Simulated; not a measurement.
Input:

```
CELL_PARAMETERS angstrom
      0.00000     3.28639     3.33569
      3.28639     0.00000     3.33569
      3.28639     3.28639     0.00000
ATOMIC_POSITIONS crystal
  Hg 0.00000 0.00000 0.00000
  Te 0.25000 0.25000 0.25000
```

No spin polarisation.

Method: r2SCAN, no spin-orbit coupling. k-mesh 12×12×12 (Γ-centred); smearing 0.05 eV (Fermi–Dirac).

Question: Predict the band gap, space group and pressure.

Answer: The band gap comes out as zero and the space group is I-4m2 (No. 119). The pressure (mean of the normal stresses, compression positive) comes out as -0.6 GPa.

With Hg and Te present, leaving out spin-orbit coupling can change the band edges. The cells carry an imposed strain or load. No phonon test of stability was made. The final runs are not spin-polarised. The cell was made from HgTe in the zinc blende structure (space group F-43m, No. 216) by this change: uniaxial strain ε_zz = +1.50 %. Unstrained zinc blende HgTe is known as a zero-gap semimetal with inverted band order, so a zero gap here is not in itself a sign of the functional's error.
